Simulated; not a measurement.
rock salt AgCl: three-phonon plus isotope scattering at 300 K, which omits the four-phonon, boundary and defect scattering of a real crystal, from the program (plane waves, PAW) with several functionals, beside measured values. Phonon and k meshes: LDA 6×6×6 / 6×6×6; PBEsol 6×6×6 / 6×6×6; PBE 6×6×6 / 6×6×6; r2SCAN 6×6×6 / 6×6×6. Unless called populations, κ holds the coherence term between modes besides the Boltzmann populations. Scattering mesh 17×17×17. Misses against the measured value stand in brackets.

| quantity | LDA | PBEsol | PBE | r2SCAN | measured |
|---|---|---|---|---|---|
| lattice thermal conductivity (W/(m K)) | 0.901 (-10 %) | 0.685 (-31 %) | 0.394 (-61 %) | 0.788 (-21 %) | 1 |

Static volumes: LDA 19.19, PBEsol 20.21, r2SCAN 21.32, PBE 22.09 Å³/atom. The lattice thermal conductivity does not move one way with the volume in this order; LDA lies closest to the measured value, and PBE is low by 61 %.

These misses hold whatever the vibrational approximation and the meshes add; that part was not separated from the functional's.

Measured values: Cormac Toher, Corey Oses, Jose J. Plata et al., Physical Review Materials (2017), arXiv:1611.05714.

The PAW data sets were generated under PBE and serve the other functionals too.

The program is a quantum-chemistry and plane-wave code.
